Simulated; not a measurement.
Bare Re wire along [0001], 13 atoms a period

All values below come from PBE (plane waves to 420 eV, PAW). Mesh 1×1×14. No spin polarisation, so a magnetic state wasn't tested. Periodic along z alone, with about 11 Å of vacuum beside it. An idealised model, cut from the bulk lattice. Symmetry and one short period hold its shape; lower forms weren't sought. Values not marked SOC lack spin–orbit coupling. Buckling under compression is shut out by symmetry and the short period.

```
Item                                                           Result
-----------------------------------------------  --------------------
period along the axis (13 atoms)                              4.257 Å
largest distance between nuclei across the axis                5.54 Å
energy over the bulk Re                                +1611 meV/atom
PBE gap                                          none (under 0.01 eV)
work function (PBE)                                           4.40 eV
axial stiffness dF/dε                                          169 nN
```

```yaml
crystal:
  lattice:
    - [17.00000, 0.00000, 0.00000]
    - [0.00000, 17.00000, 0.00000]
    - [0.00000, 0.00000, 4.25662]
  atoms:
    - { symbol: Re, position: [0.34203, 0.52988, 0.00000] }
    - { symbol: Re, position: [0.34312, 0.61409, 0.50000] }
    - { symbol: Re, position: [0.42652, 0.38353, 0.00000] }
    - { symbol: Re, position: [0.41798, 0.47616, 0.50000] }
    - { symbol: Re, position: [0.41550, 0.65714, 0.00000] }
    - { symbol: Re, position: [0.50000, 0.34238, 0.50000] }
    - { symbol: Re, position: [0.50000, 0.52352, 0.00000] }
    - { symbol: Re, position: [0.50000, 0.61823, 0.50000] }
    - { symbol: Re, position: [0.57348, 0.38353, 0.00000] }
    - { symbol: Re, position: [0.58202, 0.47616, 0.50000] }
    - { symbol: Re, position: [0.58450, 0.65714, 0.00000] }
    - { symbol: Re, position: [0.65797, 0.52988, 0.00000] }
    - { symbol: Re, position: [0.65688, 0.61409, 0.50000] }
```
